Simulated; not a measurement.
CsPbCl3 under load (cubic perovskite in a five-atom cell without octahedral tilts, strained to space group Cmmm), PBEsol with spin-orbit coupling, rigid bands. Condition of this run: uniaxial stress along [110] of 1 GPa (compression positive) (the target of the relaxation). Band gap 0.56 eV, N_c = 1.41e18 cm⁻³ and N_v = 1.15e18 cm⁻³ at 300 K, conductivity masses along y (a = (5.58, -0.28, 0.00) Å; b = (-0.28, 5.58, 0.00) Å; c = (0.00, 0.00, 5.63) Å) of 0.158 mₑ (electrons) and 0.136 mₑ (holes). Take k_BT = 0.02585 eV.

Find the intrinsic carrier density and the intrinsic Fermi level.

n_i = √(N_c N_v) exp(−E_g/2k_BT) = 1.27e18 × exp(−10.83) = 2.5e13 cm⁻³. The level lies (k_BT/2) ln(N_v/N_c) = -3 meV from mid-gap (positive towards the conduction band). Each 0.1 eV added to the gap lowers n_i by a factor of 6.9.

A film of it is 8 nm thick, with its normal along y. Estimate the confinement energies in an infinite well.

ħ²π²/(2m t²) = 0.376 eV·nm²/(m/mₑ × t²) gives 37.2 meV for electrons and 43.2 meV for holes, so the gap would widen to about 0.64 eV. Finite barriers and nonparabolic bands lower this, and with several valleys or bands the heaviest mass along the normal sets the lowest level, not this average.

What thermal injection velocity √(2k_BT/πm) limits a ballistic channel along y?

1.35e7 cm/s for electrons and 1.46e7 cm/s for holes, a ratio of √(m_h/m_e) = 0.928, for dilute carriers.

Rigid bands with the computed gap; masses take one relaxation time for all states. PBEsol with spin-orbit coupling puts the gap of CsPbCl3 far too low, so the real intrinsic density is lower by many orders of magnitude, and the masses come out too light.
